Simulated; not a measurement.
**A computed series for CoSi2: point defects**

Base system: a 9-atom supercell of CoSi₂ (space group Fm-3m, No. 225; non-magnetic) at its relaxed geometry.

```xyz
9
Lattice="-2.6802 2.6802 0.0000 0.0000 -2.6802 2.6802 8.0405 5.3603 2.6802" Properties=species:S:1:pos:R:3 pbc="T T T"
Co     0.0000     0.0000     0.0000
Co     0.0000     2.6802     2.6802
Co     2.6802     5.3603     2.6802
Si     1.3401     1.3401     1.3401
Si     4.0203     1.3401     4.0203
Si     6.7004     4.0203     4.0203
Si     4.0203     4.0203     4.0203
Si    -1.3401     1.3401     1.3401
Si     1.3401     4.0203     1.3401
```

One neutral defect a cell, atoms relaxed at fixed cell.

Method: PBE (plane waves to 420 eV, PAW, no spin-orbit coupling), earlier PAW set.

| change | largest displacement of a host atom from its site in the perfect cell | pressure |
|---|---|---|
| perfect supercell | – | 0.0 GPa |
| Co interstitial (started 2.07 Å from the nearest host atom), off-centre start | 0.15 Å | 7.4 GPa |
| Si on a Co site (antisite), symmetric start | 0.17 Å | 13.3 GPa |
| Co on a Si site (antisite), symmetric start | 0.03 Å | -0.4 GPa |
| Li interstitial (started 2.32 Å from the nearest host atom), symmetric start | 0.13 Å | 8.0 GPa |

Other magnetic orders, which the real material may have, were not ruled out. In so small a cell the defect repeats every few ångströms: this is an ordered compound, not a dilute defect. The Co interstitial started off the symmetric site (space group C2) and relaxed to a more symmetric structure (P-3m1). The other defects started on symmetric sites and kept their symmetry, so they may sit on a saddle. Seeded moments were not kept for Co interstitial (started 2.07 Å from the nearest host atom), the base, Si on a Co site (antisite) and Li interstitial (started 2.32 Å from the nearest host atom). Spin-polarised in the final run: Co interstitial (started 2.07 Å from the nearest host atom), Si on a Co site (antisite), Co on a Si site (antisite) and Li interstitial (started 2.32 Å from the nearest host atom); the other runs are not. An odd electron count without spin: CoSi2.

The program is a quantum-chemistry and plane-wave code.
